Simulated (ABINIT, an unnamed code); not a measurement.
An ABINIT input for a self-consistent single point of CsPbBr3 (P1, 5 atoms in the cell) (DFT, PBE, plane waves, PAW (JTH v2.0 PBE PAW)):

```
# CsPbBr3, JTH v2.0 PBE PAW
pp_dirpath "./"
pseudos "Cs.GGA_PBE-JTH.xml, Pb.GGA_PBE-JTH.xml, Br.GGA_PBE-JTH.xml"
acell 3*1.0
rprim
        11.0926923516    0.0000000000    0.0000000000
         0.0000000000   11.0926923516    0.0000000000
         0.0000000000    0.0000000000   11.0926923516
natom 5
ntypat 3
znucl 55 82 35
typat 1 2 3 3 3
xcart
         0.0641490399   11.0196358797   10.9664464199
         5.5355529861    5.4817423355    5.5415430400
         5.4763512870   11.0666134318    5.5657805728
        11.0530248837    5.5975833217    5.5276882672
         5.6026526822    5.6588371689    0.1302725790
ecut 21
pawecutdg 42
pawxcdev 0
occopt 3
tsmear 0.01 eV
nband 29
kptopt 1
ngkpt 3 3 3
nshiftk 1
shiftk 0 0 0
nstep 80
tolvrs 1.0e-11
prtwf 0
prtden 0
prtvol 1
enunit 2
```

Question: Translate this input to the unnamed code.

Answer: This is the input that was run; spellings and numerical settings could be chosen otherwise.

Unnamed-code input:
```yaml
# CsPbBr3
crystal:
  lattice:
    - [5.870000, 0.000000, 0.000000]
    - [0.000000, 5.870000, 0.000000]
    - [0.000000, 0.000000, 5.870000]
  atoms:
    - { symbol: Cs, position: [0.005783, -0.006586, -0.011381] }
    - { symbol: Pb, position: [0.499027, 0.494176, 0.499567] }
    - { symbol: Br, position: [0.493690, -0.002351, 0.501752] }
    - { symbol: Br, position: [-0.003576, 0.504619, 0.498318] }
    - { symbol: Br, position: [0.505076, 0.510141, 0.011744] }
basis:
  ecutwfc: 420.0
kpoints:
  mp_grid: { grid: [3, 3, 3] }
hamiltonian:
  xc: pbe
  pseudopotentials: { kind: paw }
scf:
  occupations: { method: fermi_dirac, width: 0.01 }
output:
  forces: true
  eigenvalues: true
  stress: true
```

Basis settings and potentials, where a program has them, do not carry over. This input uses DFT, PBE, plane waves, default PAW files.

The starting cell has typed, rounded lattice constants, without a prior relaxation at this level. For this run, on top of that: atoms moved at random.
